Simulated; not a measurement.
A computed series for GeP3: element substitutions

The parent structure is GeP₃ (space group R-3m, No. 166; a = 7.046 Å, c = 9.479 Å (hexagonal axes)).

Each row replaces one element on all its sites; cell and atoms are relaxed.

All numbers come from PBEsol/PAW, no spin-orbit coupling.

```json
[
 {"variant": "base", "shortest interatomic distance": "2.236 Å", "space group": "R-3m (No. 166)", "density": "4.05 g/cm³"},
 {"variant": "P → Si", "shortest interatomic distance": "2.550 Å", "space group": "…", "density": "…"},
 {"variant": "P → Sn", "shortest interatomic distance": "2.689 Å", "space group": "R-3m (No. 166)", "density": "…"},
 {"variant": "P → Pt", "shortest interatomic distance": "2.526 Å", "space group": "R-3m (No. 166)", "density": "…"}
]
```

Task: Some entries are withheld; estimate them.

Result: 
- P → Si, space group: Im-3m (No. 229)
- P → Si, density: 3.93 g/cm³
- P → Sn, density: 7.12 g/cm³
- P → Pt, density: 16.77 g/cm³

No phonon test of stability was made. As relaxed here, Si3Ge, Sn3Ge and Pt3Ge are hypothetical phases, not in the database extracts checked. The final runs are not spin-polarised. Si3Ge left the parent's structure type on relaxing and became cubic. Sn3Ge and Pt3Ge kept the space group, but their cell shape and bonding changed markedly, so they may have left the structure type too.
